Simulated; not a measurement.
Base system: a 54-atom supercell of BeS in the zinc blende structure (space group F-43m, No. 216; a = 4.8380 Å) at its relaxed geometry.

Method: DFT with PBEsol, PAW potentials and a 420 eV plane-wave cutoff, spin-orbit coupling left out.

Base values:

The pressure is 0.0 GPa and the gap of the supercell comes out as 2.91 eV.

Modification: a neutral Be interstitial (started 2.01 Å from the nearest host atom), atoms relaxed at fixed cell, starting from a slightly rattled geometry.

Task: Estimate the effect on the final site of the added atom, pressure, largest displacement of a host atom from its site in the perfect cell and gap of the supercell.

Result: The final site of the added atom amounts to 3 S at 2.05 Å; the pressure goes from zero to 1.4 GPa; the largest displacement of a host atom from its site in the perfect cell is 0.96 Å; the gap of the supercell decreases by 1.91 eV, from 2.91 eV to 1.00 eV.

Neutral defects, no image correction. In the large cells the bands are folded and the gap is read at a few points only. Seeded moments were not kept for Be interstitial (started 2.01 Å from the nearest host atom). The defect cell is spin-polarised and ends with 0.0 μB.
